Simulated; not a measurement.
Starting structure for Li on the (111) surface of silicon (2x1 π-bonded chains, buckling started the other way; a constructed slab, bottom: 2 H on 2 bottom sites), one in a cell of 52 Å², started at the site 'top Si'.

```
CELL_PARAMETERS angstrom
      7.73575     0.00000     0.00000
      0.00000     6.69935     0.00000
      0.00000     0.00000    31.00000
ATOMIC_POSITIONS crystal
  Si 0.00000 0.00000 0.35909
  Si 0.50000 0.00000 0.35909
  Si 0.25000 0.50000 0.35909
  Si 0.75000 0.50000 0.35909
  Si 0.00000 0.33333 0.38456
  Si 0.50000 0.33333 0.38456
  Si 0.25000 0.83333 0.38456
  Si 0.75000 0.83333 0.38456
  Si 0.00000 0.33718 0.46036
  Si 0.50000 0.33718 0.46036
  Si 0.25000 0.82915 0.46124
  Si 0.75000 0.82915 0.46124
  Si 0.25000 0.16598 0.48307
  Si 0.75000 0.16598 0.48307
  Si 0.00000 0.66697 0.48922
  Si 0.50000 0.66697 0.48922
  Si 0.25000 0.16478 0.55788
  Si 0.75000 0.16478 0.55788
  Si 0.00000 0.66551 0.56753
  Si 0.50000 0.66551 0.56753
  Si 0.00000 0.01223 0.58651
  Si 0.50000 0.01223 0.58651
  Si 0.25000 0.48623 0.59004
  Si 0.75000 0.48623 0.59004
  Si 0.00000 0.13023 0.65930
  Si 0.50000 0.13023 0.65930
  Si 0.25000 0.33737 0.66151
  Si 0.75000 0.33737 0.66151
  Si 0.00000 0.83527 0.70252
  Si 0.50000 0.83527 0.70252
  Si 0.25000 0.66701 0.68496
  Si 0.75000 0.66701 0.68496
  H  0.00000 0.00048 0.31059
  H  0.50000 0.00048 0.31059
  H  0.25000 0.49986 0.31055
  H  0.75000 0.49986 0.31055
  Li 0.00000 0.83527 0.78188
```

Level of theory: PBE (plane waves to 420 eV, PAW).

Set-up: 37 atoms, 12.2 Å thick at the start with caps and adatoms under the adsorbate (thin: gaps and levels are the slab's own); mesh 3x3x1; 0.01 eV smearing; dipole correction on; 20 atoms held, the rest relaxed; symmetry of the start imposed; spin-polarised, no spin-orbit, no U, no dispersion correction. Held atoms (counted from 1): 1, 2, 3, 4, 5, 6, 7, 8, 9, 10, 11, 12, 13, 14, 15, 16, 33, 34, 35, 36.

Question: Which atoms move most when this structure relaxes, how far, and what energy is gained?

Answer: the energy falls by 0.73 eV. The run ends with a moment of 0.3 μB a cell, a value that depends on the mesh. At the end it is bonded to 2 Si. In PBE it is, or lies within 0.03 eV of, the lowest of the starts that converged. Moves over a fifth of the largest (Å, atoms counted from 1):

```tsv
atom	Δx	Δy	Δz
Li37	0.00	-1.33	-0.73
Si29	0.00	-0.10	-0.77
Si31	-0.02	-0.04	0.61
Si32	0.02	-0.04	0.61
Si30	0.00	-0.03	-0.37
```

Path of the relaxation:

```json
[
 {"step": "1", "E − E_final (eV)": "0.730", "largest force component (eV/Å)": "0.236"},
 {"step": "4", "E − E_final (eV)": "0.595", "largest force component (eV/Å)": "0.167"},
 {"step": "7", "E − E_final (eV)": "0.446", "largest force component (eV/Å)": "0.173"},
 {"step": "10", "E − E_final (eV)": "0.250", "largest force component (eV/Å)": "0.271"},
 {"step": "13", "E − E_final (eV)": "0.054", "largest force component (eV/Å)": "0.157"},
 {"step": "16", "E − E_final (eV)": "0.022", "largest force component (eV/Å)": "0.145"},
 {"step": "19", "E − E_final (eV)": "0.001", "largest force component (eV/Å)": "0.050"},
 {"step": "22", "E − E_final (eV)": "0.000", "largest force component (eV/Å)": "0.016"}
]
```
